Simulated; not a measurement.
Structures of equal composition on the (110) surface of bcc Ta: one row in 2 of the top plane missing; a cell of two sites (a+b, b-a), one Ta site of the top plane empty. The slabs share one bottom face, and each structure is named by its start. These are constructed structures in small cells; real faces may alloy, dewet or reconstruct in larger ones, and not all known structures of the face are among them. Slabs of about 11 Å with all that they carry, Fermi-Dirac smearing of 0.1 eV. Bottom of the slabs: a bare face, its two planes held. Relaxed from the named starts with such symmetry as they have, on meshes of like density; energies extrapolated to zero smearing; no spin-orbit coupling, no U. Spin-polarised runs, if any, are marked in brackets, and their order is one that fits the cell; the others ran without spin. The cells differ, so small differences also carry the error of unlike k-meshes.

These are PBE (plane waves to 420 eV, PAW) values and carry that method's errors.

Problem. Put the candidates in order of energy per 1x1 cell, lowest first, for PBE.

Solution. a cell of two sites (a+b, b-a), one Ta site of the top plane empty (0.00 eV), one row in 2 of the top plane missing (0.03 eV)
